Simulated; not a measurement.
Take WSe2 in the 2H-MoS2 type structure (space group P6_3/mmc, No. 194; a = 3.2305 Å, c = 12.4113 Å; layered, stacked along the Cartesian z axis) as the base.

It is then changed as follows: the layers are restacked (one layer a cell, next layer not shifted, start P-6m2; a/√3 is a third of the long diagonal of a hexagonal layer's cell, and shifts in brackets are in units of the in-plane vectors) and relaxed.

Levels (PAW): PBEsol-D3(BJ) (420 eV, scalar-relativistic without spin-orbit coupling); r2SCAN (500 eV, no spin-orbit coupling); HSE06 (420 eV, no spin-orbit coupling).

At the geometry relaxed with PBEsol-D3(BJ), these levels gave the following band gaps, in shuffled order: (a) 1.13 eV, (b) 1.29 eV, (c) 1.67 eV.

### Question
Match each gap to its level.

### Answer
(a) PBEsol-D3(BJ); (b) r2SCAN; (c) HSE06.

Single points use the geometry relaxed with PBEsol-D3(BJ). The hybrid gap comes from the SCF mesh plus the semilocal run's edge points and a few special points and is an upper bound. Spin-orbit coupling, missing from the scalar runs, can matter with W. No phonon test of stability was made.
